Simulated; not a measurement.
## Effect of Ga → As on GaN

Take GaN in the wurtzite structure (space group P6_3mc, No. 186; a = 3.183 Å, c = 5.186 Å) as the base.

Modification: full substitution Ga → As; the structure is relaxed again.

The values are results of PBEsol/PAW, without spin-orbit coupling, earlier PAW set, not measurements. Settings: 10×10×7 k-points, 0.05 eV Fermi–Dirac smearing, for the changed cell.

```csv
quantity,base,changed,shift
volume per atom,11.37 Å³,14.85 Å³,+3.473 Å³
density,6.11 g/cm³,4.97 g/cm³,-1.14 g/cm³
lattice parameter a,3.183 Å,3.817 Å,+0.634 Å
c/a ratio,1.629,1.233,-0.396
space group,P6_3mc (No. 186),P6_3mc (No. 186),–
shortest interatomic distance,1.946 Å,1.881 Å,-0.065 Å
band gap,1.88 eV,0.39 eV,-1.49 eV
gap character,direct at Γ,"indirect, M–K (67 % along) → k = (0.100, 0.100, 0) in the run's primitive reciprocal basis",–
smallest direct gap,1.88 eV,1.56 eV,-0.32 eV
electron mass (principal values),"0.16, 0.17, 0.17 mₑ (at Γ)","1.0, 1.3, 1.5 mₑ (off the special points)",–
```

Cost of the whole job for the changed cell (relaxation, final SCF and bands): about 120 core-seconds (a rough figure).

Masses are band curvatures over ±0.01 Å⁻¹ around the edge. Stability against distortions was not tested. As relaxed here, AsN is a hypothetical phase, not in the database extracts checked. AsN changed shape or symmetry markedly on relaxing and may have left the parent's structure type.
